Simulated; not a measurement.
# MnO in the rock salt structure (space group Fm-3m, No. 225; ferromagnetic)

```
MnO
1.0
    0.00000     2.23606     2.23606
    2.23606     0.00000     2.23606
    2.23606     2.23606     0.00000
O Mn
1 1
Direct
  0.00000   0.00000   0.00000
  0.50000   0.50000   0.50000
```

Computed with PBEsol+U (U_eff on d states: Mn 3.90 eV) (plane waves to 420 eV, PAW, without spin-orbit coupling). Γ-centred 13×13×13 mesh, Fermi–Dirac width 0.05 eV.

The volume per atom is 11.18 Å³ and the density is 5.27 g/cm³. The band gap is zero, the magnetic state is ferromagnetic and the total energy comes out as -2214.326 eV/atom (σ→0; compares only within this code and set-up).

Only the ferromagnetic order was run. MnO's real ground state is an antiferromagnetic insulator, so the zero gap (a slight overlap of bands) belongs to the ferromagnetic order at this level, not to the real material. No symmetry-breaking start was tried, so stability is untested.

The program is a first-principles code.
